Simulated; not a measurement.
**Effect of tensor shear ε_xy = +0.33 % on Cu3N**

Base system: Cu₃N (space group Pm-3m, No. 221; a = 3.721 Å). Axes: x, y, z lie along the cube axes.

Now apply this change: a pure shear with ε_xy = ε_yx = 0.0033; the atoms relax in the strained cell.

Method: LDA/PAW, no spin-orbit coupling. Settings: 13×13×13 k-points, 0.05 eV Fermi–Dirac smearing.

```csv
quantity,base,changed,shift
volume per atom,12.88 Å³,12.88 Å³,0.00 Å³
space group,Pm-3m (No. 221),Cmmm (No. 65),–
shortest interatomic distance,1.860 Å,1.860 Å,0.000 Å
energy relative to the base (free energy F),0 meV/atom,0.0 meV/atom,0.0 meV/atom
"pressure (mean of the normal stresses, compression positive)",0.0 GPa,0.0 GPa,0.0 GPa
band gap,zero,zero,–
"stress (xx, yy, zz, yz, xz, xy; compression positive) (rough)",–,"(0.0, 0.0, 0.0, 0.0, 0.0, -0.1) GPa",–
```

Without a gap, meshes like the base's 13×13×13 leave anisotropic stresses uncertain by several tenths of a GPa, and small strain energies with them. Stability against distortions was not tested. The final runs are not spin-polarised. The zero or small gap of Cu3N can change with the level of theory.
